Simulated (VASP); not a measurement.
## KI: stress against strain

KI (rock salt, Fm-3m, 46.388 Å³/atom and stress up to 0.01 GPa in the relaxed cell, cube axes along x, y and z) under a strain ε along a cube axis (axis z), the other axes held. PBE in VASP (plane waves, PAW), 480 eV, 8×8×8 Γ-centred mesh, Gaussian smearing 0.05 eV; ions are relaxed, or left where forces stay under 0.02 eV/Å, within the symmetry of each cell. Against the start cell, which lies near the measured one, the relaxed cell differs by 5.0 % in volume; the values below rest on it. Stress is positive for a compressed cell.

Here s stands for strain and y for stress zz.

| strain (%) | stress zz (GPa) |
|---|---|
| -3.00 | ? |
| -1.50 | 0.41 |
| -1.00 | 0.26 |
| -0.50 | 0.13 |
| 0.00 | 0.00 |
| 0.50 | -0.11 |
| 1.00 | -0.22 |
| 1.50 | -0.32 |

Q: Fit y against s with a straight line, and predict the withheld value at s = -3.00.

A: Means: s 0, y 0.021. About the means, the sum of products is -1.6950 and the sum of squares of s is 7.0000; the slope is their ratio. Least squares gives y = 0.021 - 0.2421·s. Residuals (row less fit): 0.026, -0.003, -0.012, -0.021, -0.010, 0.001, 0.022; standard error 0.019 (degrees of freedom: 5). The slope gives the elastic constant C11 = 24.2 ± 0.7 GPa (± standard error of the fit, which holds the terms cut off). At the withheld row, y = 0.021 - 0.2421 × (-3.0) = 0.747 GPa. The calculation gives 0.91 GPa, 0.163 GPa above the prediction (13.3 % of the range of y in the table). The row lies outside the fitted rows, so this is an extrapolation. From the scatter of the fitted rows alone, a prediction at this place has a standard error of 0.030 GPa, so the miss is 5.4 times that.

A polynomial of degree 2 through the 12 other runs of the series gives 0.89 there, so most of the miss is curvature that the fit leaves out. Spin-orbit coupling is left out, which can shift these values for the heavy elements here. Rows are the converged runs of the series near zero and its far end, less any whose ions stayed unrelaxed beside relaxed ones; series whose fitted rows scatter by over a few per cent of the range, as at a crossing or softening among them, aren't shown in this form. Most that stay on the fit to the last digits aren't either.
